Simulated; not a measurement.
**AlN: pressure series**

Start from AlN in the rock salt structure (space group Fm-3m, No. 225; a model cell, its experimental status unchecked).

```
AlN
1.0
    0.00000     2.02262     2.02262
    2.02262     0.00000     2.02262
    2.02262     2.02262     0.00000
Al N
1 1
Direct
  0.50000   0.50000   0.50000
  0.00000   0.00000   0.00000
```

Cell and atoms are relaxed at each pressure.

Levels (PAW): PBEsol (420 eV, without spin-orbit coupling); HSE06 (420 eV, spin-orbit coupling left out).

Band gaps by level, all at the geometries relaxed with PBEsol:

```csv
case,PBEsol,HSE06
base,4.55 eV,6.02 eV
pressure −2 GPa,4.47 eV,5.94 eV
pressure −1 GPa,4.51 eV,(withheld)
pressure 0.3 GPa,4.56 eV,(withheld)
pressure 0.7 GPa,4.57 eV,6.05 eV
pressure 3 GPa,4.65 eV,6.14 eV
pressure 7.5 GPa,4.81 eV,6.31 eV
pressure 10 GPa,4.89 eV,6.40 eV
```

Question: What belongs in the blanks?

Answer: 
- pressure −1 GPa, HSE06: 5.98 eV
- pressure 0.3 GPa, HSE06: 6.04 eV

Single points use the geometry relaxed with PBEsol. HSE06 gaps are upper bounds (no full band path). Load acts through the strain it causes; cell and atoms are relaxed under it. No phonon test of stability was made. No other phases were tried under pressure. The base started in Pnma and relaxed to Fm-3m at this level. This is not the structure that AlN has at room temperature and ambient pressure.
